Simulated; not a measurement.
```
CELL_PARAMETERS angstrom
      5.62722     0.00000     0.00000
      2.81361     4.87332     0.00000
      2.81361    -1.62444     2.33287
ATOMIC_POSITIONS crystal
  Ba 0.00000 0.00000 0.00000
  Ti 0.00000 0.50000 0.50000
  O  0.50000 0.00000 0.00000
  O  0.00000 0.50000 0.00000
  O  0.50000 0.50000 0.00000
```

No spin polarisation.

Calculations: PBE/PAW, without spin-orbit coupling. k-mesh 8×8×8 (Γ-centred); smearing 0.05 eV (Fermi–Dirac).

Task: Predict the band gap, smallest direct gap and gap character.

Result: The band gap is 1.79 eV and the smallest direct gap comes out as 1.87 eV. The gap character is indirect, T → Γ.

The cells carry an imposed strain or load. No phonon test of stability was made. The final runs are not spin-polarised. The cell was made from BaTiO₃ in the cubic perovskite structure (space group Pm-3m, No. 221) by this change: biaxial strain −1.00 %, plane normal [111], relaxed out of plane. Many cubic perovskites are stable only at high temperature; tilts and polar distortions were not tested. This is not the structure that BaTiO3 has at room temperature and ambient pressure.
